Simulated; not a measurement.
Surface energy of the (11-20) surface of wurtzite AlN in its 1x1 cell (cut with top plane 2 Al + 2 N, bottom plane 2 Al + 2 N), outermost plane spacing 1.57 Å in the ideal cut, worked from total energies, which count from the potentials' own zero.

Method: PBE (plane waves to 420 eV, PAW).

Slab: 32 atoms, Al16N16, 11.0 Å thick at the start; k 5x5x1, smearing 0.025 eV, dipole-corrected; all atoms relaxed; held to the start's symmetry, so lower structures may exist; no spin, no spin-orbit, no U.

```csv
quantity,value
"slab, Al16N16",-14780.5486 eV
"bulk cell, Al2N2, on the slab's in-plane mesh",-1848.5079 eV
area of one face,27.207 Å²
```

Task: What surface energy follows, as the mean over the slab's two faces?

Result: the slab holds N = 8 bulk cells, so E(slab) − N·E(bulk) = 7.515 eV. Divided by 2A = 54.41 Å² this is 138.1 meV/Å², and with 1 eV/Å² = 16.02 J/m², γ = 2.21 J/m².
